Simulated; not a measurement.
Starting structure for NH3 on the 1x1 (0001) surface of hcp Ru, one in a 2x2 cell, started at the site 'top Ru'.

```xyz
20
Lattice="5.4428 0.0000 0.0000 -2.7214 4.7136 0.0000 0.0000 0.0000 25.5000" Properties=species:S:1:pos:R:3 pbc="T T T"
Ru     1.3607     0.7856     9.5965
Ru     0.0000     3.1424     9.5965
Ru     4.0821     0.7856     9.5965
Ru     2.7214     3.1424     9.5965
Ru     0.0000     1.5712    11.6704
Ru    -1.3607     3.9280    11.6704
Ru     2.7214     1.5712    11.6704
Ru     1.3607     3.9280    11.6704
Ru     1.3607     0.7856    13.8296
Ru     0.0000     3.1424    13.8296
Ru     4.0821     0.7856    13.8296
Ru     2.7214     3.1424    13.8296
Ru     0.0000     1.5712    15.9035
Ru    -1.3607     3.9280    15.9035
Ru     2.7214     1.5712    15.9035
Ru     1.3607     3.9280    15.9035
N      0.0000     1.5712    18.6035
H      0.9400     1.5712    18.9835
H     -0.4700     2.3853    18.9835
H     -0.4700     0.7571    18.9835
```

Method: PBE with D3(BJ) dispersion (plane waves to 420 eV, PAW).

Set-up: 20 atoms, 6.3 Å thick at the start under the adsorbate (thin: gaps and levels are the slab's own); mesh 6x6x1; 0.1 eV smearing; dipole correction on; 8 atoms held, the rest relaxed; start symmetry kept, larger cells not searched; no spin, no spin-orbit, no U. Held atoms (counted from 1): 1, 2, 3, 4, 5, 6, 7, 8.

Problem. Which atoms move most when this structure relaxes, how far, and what energy is gained?

Solution. the energy falls by 0.44 eV. At the end it is bonded to Ru. In D3-corrected PBE it is, or lies within 0.03 eV of, the lowest of the starts that converged. Moves over a fifth of the largest (Å, atoms counted from 1):

```
atom     Δx     Δy     Δz
----  -----  -----  -----
H18    0.03   0.01  -0.55
H19   -0.02   0.02  -0.55
H20    0.00  -0.03  -0.55
N17    0.00   0.00  -0.50
```

Path of the relaxation:

```csv
step,E − E_final (eV),largest force component (eV/Å)
1,0.444,0.956
2,0.191,0.406
3,0.057,0.589
4,0.006,0.407
5,0.005,0.451
6,0.000,0.035
7,0.000,0.035
8,0.000,0.003
```
